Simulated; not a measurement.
The reference is SrZrO3 in the cubic perovskite structure (space group Pm-3m, No. 221; a = 4.130 Å). Axes: x, y, z lie along the cube axes.

One thing is altered: uniaxial stress, 3 GPa tension along z, with the cell and atoms free to relax against it.

Levels (PAW): PBEsol (420 eV, no spin-orbit coupling); PBEsol+SOC (420 eV, with spin-orbit coupling).

The geometry is relaxed with PBEsol.

```
Item                         Result
--------------------------  -------
PBEsol band gap             3.26 eV
PBEsol smallest direct gap  3.54 eV
```

Task: What is the electron mass with PBEsol+SOC, and how does going to that level change the band gap and smallest direct gap?

Result: The electron mass with PBEsol+SOC is 0.35 mₑ along z, 0.61 mₑ across (at Γ); the band gap drops by 0.02 eV (3.26 eV → 3.24 eV); the smallest direct gap falls by 0.07 eV (3.54 eV → 3.47 eV).

Single points use the geometry relaxed with PBEsol. Differences between runs with and without spin-orbit coupling are approximate. Load acts through the strain it causes; cell and atoms are relaxed under it. Masses are band curvatures over ±0.01 Å⁻¹ around the edge. Beyond what the load breaks, stability against distortions was not tested. Many cubic perovskites are stable only at high temperature; tilts and polar distortions were not tested.
